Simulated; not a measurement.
Adsorption energy and surface dipole of NH3 on the 1x1 (0001) surface of hexagonal WC (cut with top plane W), one in a 2x2 cell, started at the site 'top W', worked from the runs' numbers; total energies count from the potentials' own zero.

The numbers are results of PBE (plane waves to 420 eV, PAW), not measurements.

Set-up: 32 atoms, 8.4 Å thick at the start under the adsorbate (thin: gaps and levels are the slab's own); mesh 6x6x1; 0.1 eV smearing; dipole correction on; 12 atoms held, the rest relaxed; held to the start's symmetry, so lower structures may exist; no spin, no spin-orbit, no U, no dispersion correction. At the end it is bonded to W. In PBE it is, or lies within 0.03 eV of, the lowest of the starts that converged.

```tsv
quantity	value
slab with the adsorbate	-169593.187 eV
clean slab, same cell and mesh	-169159.634 eV
reference, NH3(g)	-432.637 eV
area of the cell	29.58 Å²
change of the step from the bottom to the top vacuum level	-2.181 eV
```

Q: What is the adsorption energy against this reference?

A: E(slab + adsorbate) − E(slab) − E(reference) = -0.92 eV, so in this state the adsorbate is more stable than in the reference, at a coverage of 3.38 a nm².

Q: What dipole does adsorption add to the slab along the outward normal (Helmholtz relation, ε₀ = 0.005526 e/(V·Å))?

A: p = −ε₀·A·ΔV = 0.356 e·Å = 1.71 D; its positive end points to the vacuum, which lowers the vacuum level.
